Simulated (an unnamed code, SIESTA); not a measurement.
A SIESTA input for a self-consistent single point of Nb₃Sn (Pm-3n, 8 atoms in the cell) (DFT, GGA PBE, numerical atomic orbitals TZP, PseudoDojo PBE standard norm-conserving potentials (rewritten from UPF to PSML)):

```
# files in the folder: Nb.psml Sn.psml (PseudoDojo PBE standard)
SystemName  Nb3Sn
SystemLabel Nb3Sn

NumberOfAtoms                8
NumberOfSpecies              2
%block ChemicalSpeciesLabel
  1 41 Nb
  2 50 Sn
%endblock ChemicalSpeciesLabel
LatticeConstant              1.0 Ang
%block LatticeVectors
     5.198240000    0.000000000    0.000000000
     0.000000000    5.198240000    0.000000000
     0.000000000    0.000000000    5.198240000
%endblock LatticeVectors
AtomicCoordinatesFormat      Ang
%block AtomicCoordinatesAndAtomicSpecies
     1.299560000    0.000000000    2.599120000  1
     3.898680000    0.000000000    2.599120000  1
     2.599120000    3.898680000    0.000000000  1
     2.599120000    1.299560000    0.000000000  1
     0.000000000    2.599120000    3.898680000  1
     0.000000000    2.599120000    1.299560000  1
     0.000000000    0.000000000    0.000000000  2
     2.599120000    2.599120000    2.599120000  2
%endblock AtomicCoordinatesAndAtomicSpecies

XC.functional                GGA
XC.authors                   PBE
PAO.BasisSize                TZP
PAO.EnergyShift              0.005 Ry
MeshCutoff                   400 Ry
%block kgrid.MonkhorstPack
    5   0   0  0.0
    0   5   0  0.0
    0   0   5  0.0
%endblock kgrid.MonkhorstPack
OccupationFunction           FD
ElectronicTemperature        0.1 eV

MaxSCFIterations             150
SCF.Mixer.Method             Pulay
SCF.Mixer.Weight             0.1
SCF.Mixer.History            6
SCF.DM.Tolerance             1.0E-04
Diag.ParallelOverK           true
WriteForces                  true
```

### Question
Give the unnamed-code input for the same structure, mesh, smearing and functional.

### Answer
This is the input that was run; spellings and numerical settings could be chosen otherwise.

Unnamed-code input:
```yaml
crystal:
  lattice:
    - [5.198240, 0.000000, 0.000000]
    - [0.000000, 5.198240, 0.000000]
    - [0.000000, 0.000000, 5.198240]
  atoms:
    - { symbol: Nb, position: [0.250000, 0.000000, 0.500000] }
    - { symbol: Nb, position: [0.750000, 0.000000, 0.500000] }
    - { symbol: Nb, position: [0.500000, 0.750000, 0.000000] }
    - { symbol: Nb, position: [0.500000, 0.250000, 0.000000] }
    - { symbol: Nb, position: [0.000000, 0.500000, 0.750000] }
    - { symbol: Nb, position: [0.000000, 0.500000, 0.250000] }
    - { symbol: Sn, position: [0.000000, 0.000000, 0.000000] }
    - { symbol: Sn, position: [0.500000, 0.500000, 0.500000] }
kpoints:
  mp_grid: { grid: [5, 5, 5] }
hamiltonian:
  xc: pbe
  pseudopotentials: { paw: { folder: ./paw }, kind: paw }
scf:
  occupations: { method: fermi_dirac, width: 0.1 }
output:
  forces: true
  eigenvalues: true
  stress: true
```

Basis, cutoffs, solver keys and any potentials are the target program's own. This input uses DFT, PBE, plane waves, PAW files. Both were run: pressure 13.09 GPa in SIESTA and 13.22 in the unnamed code. The unnamed code's pressure is the one without its finite-basis correction.

On SIESTA: the starting cell comes from a database of computed structures (which also holds hypothetical and non-ambient phases and stackings), without a prior relaxation at this level. Its lattice was rescaled by a random factor within 2.5 % of one. For this run, on top of that: lattice scaled by 0.98. Spin polarisation is off. Values carry the incompleteness of an atom-centred basis. With a pressure of about 13 GPa the cell is away from its equilibrium volume at this level.

On the unnamed code: the starting cell comes from a database of computed structures (which also holds hypothetical and non-ambient phases and stackings), without a prior relaxation at this level. Its lattice was rescaled by a random factor within 2.5 % of one. For this run, on top of that: lattice scaled by 0.98. Spin polarisation is off. With a pressure of about 13 GPa the cell is away from its equilibrium volume at this level.
